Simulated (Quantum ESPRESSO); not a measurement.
**One base run on Sn2Bi2O7 (Fd-3m, 22 atoms in the cell) and variants with one or two settings moved**

```yaml
crystal:
  lattice:
    - [-5.33492, 0.00000, 5.33492]
    - [0.00000, 5.33492, 5.33492]
    - [-5.33492, 5.33492, 0.00000]
  atoms:
    - { symbol: Sn, position: [0.12500, 0.12500, 0.62500] }
    - { symbol: Sn, position: [0.12500, 0.62500, 0.12500] }
    - { symbol: Sn, position: [0.12500, 0.12500, 0.12500] }
    - { symbol: Sn, position: [0.62500, 0.12500, 0.12500] }
    - { symbol: Bi, position: [0.62500, 0.62500, 0.12500] }
    - { symbol: Bi, position: [0.62500, 0.12500, 0.62500] }
    - { symbol: Bi, position: [0.62500, 0.62500, 0.62500] }
    - { symbol: Bi, position: [0.12500, 0.62500, 0.62500] }
    - { symbol: O, position: [0.50000, 0.50000, 0.50000] }
    - { symbol: O, position: [0.75000, 0.75000, 0.75000] }
    - { symbol: O, position: [0.45648, 0.04352, 0.45648] }
    - { symbol: O, position: [0.20648, 0.79352, 0.79352] }
    - { symbol: O, position: [0.04352, 0.45648, 0.04352] }
    - { symbol: O, position: [0.79352, 0.20648, 0.20648] }
    - { symbol: O, position: [0.45648, 0.45648, 0.04352] }
    - { symbol: O, position: [0.79352, 0.20648, 0.79352] }
    - { symbol: O, position: [0.04352, 0.04352, 0.45648] }
    - { symbol: O, position: [0.20648, 0.79352, 0.20648] }
    - { symbol: O, position: [0.04352, 0.45648, 0.45648] }
    - { symbol: O, position: [0.79352, 0.79352, 0.20648] }
    - { symbol: O, position: [0.45648, 0.04352, 0.04352] }
    - { symbol: O, position: [0.20648, 0.20648, 0.79352] }
```

Base run A: LDA (PW92), PseudoDojo standard norm-conserving (LDA) pseudopotentials run with Quantum ESPRESSO, self-consistent single point.

Its settings: ecutwfc = 85 Ry; occupations = smearing; smearing = fd; degauss = 0.000734986 Ry; potentials = {Sn: Sn.upf, Bi: Bi.upf, O: O.upf}; K_POINTS = automatic 3 3 3 0 0 0; conv_thr = 1e-10 Ry; mixing_beta = 0.7.

The starting cell comes from a database of computed structures (which also holds hypothetical and non-ambient phases and stackings), without a prior relaxation at this level. Its lattice was rescaled by a random factor within 2.5 % of one. Spin-orbit coupling is off. In the base run, with a pressure of about -6 GPa the cell is away from its equilibrium volume at this level.

ΔF is the free energy per atom less that of run A. 

```json
[
 {"run": "A", "change": "base", "ΔF (meV/atom)": "0.00", "pressure (GPa)": "-6.36", "largest force (eV/Å)": "0.054", "gap on the mesh (eV)": "2.684", "k-points": "4"},
 {"run": "B", "change": "K_POINTS: automatic 3 3 3 0 0 0 → automatic 2 2 2 0 0 0", "ΔF (meV/atom)": "3.6", "pressure (GPa)": "-6.32", "largest force (eV/Å)": "0.054", "gap on the mesh (eV)": "2.643", "k-points": "3"},
 {"run": "C", "change": "ecutwfc: 85 Ry → 68 Ry", "ΔF (meV/atom)": "15.8", "pressure (GPa)": "-8.28", "largest force (eV/Å)": "0.052", "gap on the mesh (eV)": "2.683", "k-points": "4"},
 {"run": "D", "change": "nbnd: default → 108", "ΔF (meV/atom)": "0.00", "pressure (GPa)": "-6.36", "largest force (eV/Å)": "0.054", "gap on the mesh (eV)": "2.684", "k-points": "4"},
 {"run": "E", "change": "smearing: fd → cold; degauss: 0.000734986 Ry → 0.02205 Ry", "ΔF (meV/atom)": "0.00", "pressure (GPa)": "-6.36", "largest force (eV/Å)": "0.054", "gap on the mesh (eV)": "2.684", "k-points": "4"},
 {"run": "F", "change": "lattice scaled by 1.015; ecutwfc: 85 Ry → 51 Ry", "ΔF (meV/atom)": "578.0", "pressure (GPa)": "-50.39", "largest force (eV/Å)": "0.027", "gap on the mesh (eV)": "2.605", "k-points": "4"},
 {"run": "G", "change": "mixing_ndim: default → 2", "ΔF (meV/atom)": "0.00", "pressure (GPa)": "-6.36", "largest force (eV/Å)": "0.054", "gap on the mesh (eV)": "2.684", "k-points": "4"},
 {"run": "H", "change": "conv_thr: 1e-10 Ry → default", "ΔF (meV/atom)": "0.00", "pressure (GPa)": "-6.36", "largest force (eV/Å)": "0.054", "gap on the mesh (eV)": "2.684", "k-points": "4"},
 {"run": "I", "change": "mixing_beta: 0.7 → 0.8", "ΔF (meV/atom)": "0.00", "pressure (GPa)": "-6.36", "largest force (eV/Å)": "0.054", "gap on the mesh (eV)": "2.684", "k-points": "4"}
]
```

Run F against A: The free energy goes up by 578 meV/atom, the pressure goes from -6.36 to -50.39 GPa, the largest force goes from 0.054 to 0.027 eV/Å and the gap on the mesh goes from 2.684 to 2.605 eV. Most of the change in free energy and pressure is basis-set error, as 51 Ry is far too low a cutoff for these potentials; the stretch of the lattice accounts for only a small part.

Run C against A: The free energy rises by 15.8 meV/atom, the pressure goes from -6.36 to -8.28 GPa, the largest force hardly changes (0.054 to 0.052 eV/Å) and the gap on the mesh hardly changes (2.684 to 2.683 eV).
